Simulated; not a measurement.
Levels about the gap of amorphous alumina (Al52O78) (130 atoms in a cell of 1482 Å³, 2.97 g/cm³; zone centre alone, so wide bands show as single levels with stretches between that a denser mesh fills), at the geometry that PBE relaxed, where it gives 0.0 GPa on a denser mesh. The participation number counts the atoms over which a state spreads; weights are charges in smoothed Voronoi cells. The levels come from a single point, so bond lengths are those of that geometry. Method of the levels: PBE, scalar-relativistic without spin-orbit coupling. Sampling: the zone centre alone; Fermi-Dirac width 0.02 eV; no spin polarisation. At PBE the levels at the filled edge of the gap are localised (band-tail or defect states), and the nearest spread-out levels lie 3.9 eV apart at the zone centre.

Preparation: random packing, an ab initio melt and quench, and a relaxation. The hot cell started wider than the set density and was brought back towards it in steps. It is a model cell: composition and starting density were chosen by hand, and all elements were melted together. No dispersion term was used. Its density started from a set value of 2.97 and ended at 2.97 g/cm³. The quench (nominally 2200 K/ps over its main leg) was far faster than any real one, so the model tends to hold more defects than a real film. A cell of this size samples the disorder only roughly. Volume and shape were free in the relaxation.

| E - E(highest filled), eV | filling | participation number | largest on | weight O | weight Al |
|---|---|---|---|---|---|
| -0.61 | filled | 11.5 | O, 2 neighbours | 0.95 | 0.05 |
| -0.56 | filled | 8.5 | O, 2 neighbours | 0.95 | 0.05 |
| -0.54 | filled | 5.8 | O, 3 neighbours | 0.96 | 0.04 |
| -0.40 | filled | 2.2 | O, 2 neighbours | 0.94 | 0.06 |
| -0.29 | filled | 2.4 | O, 2 neighbours | 0.95 | 0.05 |
| -0.19 | filled | 5.4 | O, 2 neighbours | 0.95 | 0.05 |
| 0.00 | filled | 4.4 | O, 2 neighbours | 0.95 | 0.05 |
| 2.85 | empty | 98.9 | Al, 4 neighbours | 0.57 | 0.43 |
| 4.37 | empty | 52.3 | Al, 4 neighbours | 0.57 | 0.43 |
| 4.52 | empty | 44.1 | Al, 4 neighbours | 0.60 | 0.40 |
| 4.61 | empty | 54.2 | Al, 5 neighbours | 0.59 | 0.41 |
| 4.83 | empty | 47.1 | Al, 5 neighbours | 0.58 | 0.42 |
| 4.87 | empty | 66.8 | Al, 4 neighbours | 0.62 | 0.38 |
| 5.05 | empty | 74.3 | Al, 4 neighbours | 0.62 | 0.38 |

Most localised among these is the filled level at -0.40 eV, on a O atom, which has 2 neighbours (Al 1.69 Å, Al 1.75 Å).
